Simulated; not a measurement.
Si on the Al site in corundum, relaxed from 2 sites or starts (the Al site, started 0.95 Å off site, one bond broken; the Al site, started 0.95 Å off site, one bond broken); at each charge the lowest end counts.

Calculation: PBE, PAW (plane waves to 420 eV). Cell and caveats: 120-site cell; 2×2×2 Γ-centred k-points; host gap 5.85 eV; charged states image-corrected; energies good to tenths of an eV; flagged in the runs: for some of the defects a host whose relaxation on this sampling wasn't shown to rest, a strain field that reaches the edge of the cell.

```
charge                         neighbours at the lowest end (Å)  corrected energy + q E_VBM, against the first (eV)
------  -------------------------------------------------------  --------------------------------------------------
+1      O 1.78, O 1.78, O 1.78, O 1.89, O 1.89, O 1.89, Al 2.68                                                0.00
0                O 1.77, O 1.77, O 1.77, O 2.29, O 2.29, O 2.29                                                6.00
−1               O 2.00, O 2.00, O 2.00, O 2.34, O 2.34, O 2.34                                               11.21
```

Charges from +1 to −1 were run. The lines E(q) + q E_F give the stable charge, which changes above the valence-band maximum at (+1/−1) at 5.61 eV. A charge is skipped: negative-U behaviour.
